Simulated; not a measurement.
(Ge)8/(GaAs)12 zinc blende (110) superlattice on InP

A (110) superlattice of 8 layers of Ge and 12 of GaAs (Ge in the diamond type, GaAs in the zinc blende type), in-plane lattice that of InP; the cell holds Ge16Ga12As12.

Computed with PBE (plane waves to 420 eV, PAW). Scalar-relativistic, without spin–orbit coupling; PBE gaps are too small against experiment. Its k-point mesh 7×5×1, Fermi–Dirac width 0.01 eV.

* **period**: 40.09 Å
* **in-plane lattice vector**: 4.215 Å
* **strain of bulk Ge held on this lattice, in plane and along the normal**: +3.46 and +3.37 %, then -1.22 %
* **strain of bulk GaAs held on this lattice, in plane and along the normal**: +3.74 and +3.66 %, then -1.51 %
* **PBE gap of the superlattice over the mesh and listed points off it**: closed, bands overlapping by at least 0.1 eV (band edges between the sampled points were not searched)

```
CELL_PARAMETERS angstrom
      4.21475     0.00000     0.00000
      0.00000     5.95575     0.00000
      0.00000     0.00000    40.09024
ATOMIC_POSITIONS crystal
  Ge 0.00000 0.99724 0.00059
  Ge 0.50000 0.24065 0.99939
  Ge 0.50000 0.48836 0.05014
  Ge 0.00000 0.73229 0.04992
  Ge 0.00000 0.99076 0.09991
  Ge 0.50000 0.23454 0.10041
  Ge 0.50000 0.49078 0.15046
  Ge 0.00000 0.73442 0.15007
  Ge 0.00000 0.99078 0.20018
  Ge 0.50000 0.23442 0.20057
  Ge 0.50000 0.49076 0.25073
  Ge 0.00000 0.73454 0.25022
  Ge 0.00000 0.98836 0.30050
  Ge 0.50000 0.23229 0.30071
  Ge 0.50000 0.49724 0.35004
  Ge 0.00000 0.74065 0.35125
  Ga 0.00000 0.00452 0.40014
  As 0.50000 0.25175 0.40117
  Ga 0.50000 0.51369 0.45083
  As 0.00000 0.75684 0.45101
  Ga 0.00000 0.01114 0.50093
  As 0.50000 0.25510 0.50054
  Ga 0.50000 0.51096 0.55050
  As 0.00000 0.75506 0.55074
  Ga 0.00000 0.01084 0.60058
  As 0.50000 0.25511 0.60042
  Ga 0.50000 0.51087 0.65031
  As 0.00000 0.75509 0.65045
  Ga 0.00000 0.01087 0.70033
  As 0.50000 0.25509 0.70019
  Ga 0.50000 0.51084 0.75005
  As 0.00000 0.75511 0.75021
  Ga 0.00000 0.01096 0.80014
  As 0.50000 0.25506 0.79990
  Ga 0.50000 0.51114 0.84971
  As 0.00000 0.75510 0.85010
  Ga 0.00000 0.01369 0.89981
  As 0.50000 0.25684 0.89963
  Ga 0.50000 0.50452 0.95050
  As 0.00000 0.75175 0.94947
```
